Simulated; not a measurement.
**Mg, pressure series**

Start from Mg in the hcp (Mg type) structure (space group P6_3/mmc, No. 194).

```yaml
crystal:
  lattice:
    - [3.18642, 0.00000, 0.00000]
    - [-1.59321, 2.75952, 0.00000]
    - [0.00000, 0.00000, 5.22378]
  atoms:
    - { symbol: Mg, position: [0.66667, 0.33333, 0.75000] }
    - { symbol: Mg, position: [0.33333, 0.66667, 0.25000] }
```

Cell and atoms are relaxed at each pressure on a 17×17×9 k-mesh. The c/a ratio is not converged at this mesh, so only density and enthalpy are compared.

Computed with DFT with PBE, PAW potentials and a 420 eV plane-wave cutoff, no SOC.

Notes on the quantities. enthalpy: H = E + PV relative to the base's energy.

```
change                density       enthalpy
-----------------  ----------  -------------
base               1.76 g/cm³              –
pressure −2 GPa           ___  -0.30 eV/atom
pressure −1 GPa    1.71 g/cm³  -0.15 eV/atom
pressure 0.9 GPa   1.80 g/cm³  +0.13 eV/atom
pressure 2.1 GPa   1.85 g/cm³  +0.29 eV/atom
pressure 4.5 GPa   1.95 g/cm³  +0.61 eV/atom
pressure 9 GPa     2.10 g/cm³  +1.17 eV/atom
pressure 15 GPa    2.26 g/cm³  +1.86 eV/atom
pressure 22.5 GPa  2.44 g/cm³  +2.67 eV/atom
pressure 30 GPa    2.59 g/cm³  +3.42 eV/atom
```

Question: Fill in the withheld entry from the trend.

Answer: 
- pressure −2 GPa, density: 1.65 g/cm³

Load acts through the strain it causes; cell and atoms are relaxed under it. Whether these cells are dynamically stable was not tested. No other phases were tried under pressure.
